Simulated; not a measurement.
Base system: ZnInGaO$_{4}$ (space group R3m, No. 160).

```xyz
7
Lattice="1.6553 0.9557 8.5874 -1.6553 0.9557 8.5874 0.0000 -1.9114 8.5874" Properties=species:S:1:pos:R:3 pbc="T T T"
In     0.0000     0.0000    25.6830
Ga     0.0000     0.0000     5.4847
Zn     0.0000     0.0000    20.1268
O      0.0000     0.0000     3.5168
O      0.0000     0.0000    22.6442
O      0.0000     0.0000     7.4357
O      0.0000     0.0000    18.1571
```

Cartesian axes are those of the cell as printed.

Method: r2SCAN (PAW, no spin-orbit coupling).

Strains are applied to the cell and any free atomic positions relax; under biaxial strain the out-of-plane vector relaxes too.

One change was made to it. Results:

```tsv
quantity	base	after
gap character	direct at Γ	indirect, k = (0.167, -0.417, 0.083) in the run's primitive reciprocal basis → Γ
pressure (mean of the normal stresses, compression positive)	0.00 GPa	-6.25 GPa
energy relative to the base (free energy F)	0 meV/atom	+30 meV/atom
```

Q: Name the change that was made.
(A) tensor shear ε_xz = +1.54 %
(B) isotropic strain +2.22 %
(C) biaxial strain +4.09 %, plane normal [001], relaxed out of plane
(D) biaxial strain −1.21 %, plane normal [001], relaxed out of plane
(E) biaxial strain −3.73 %, plane normal [001], relaxed out of plane

A: C, biaxial strain +4.09 %, plane normal [001], relaxed out of plane. For comparison, the gap character in the other runs: biaxial strain −3.73 %, plane normal [001], relaxed out of plane gives direct at Γ; tensor shear ε_xz = +1.54 % gives direct at Γ; biaxial strain −1.21 %, plane normal [001], relaxed out of plane gives direct at Γ; isotropic strain +2.22 % gives direct at Γ.

Stability against distortions was not tested. k-point labels follow each cell's own Brillouin zone.
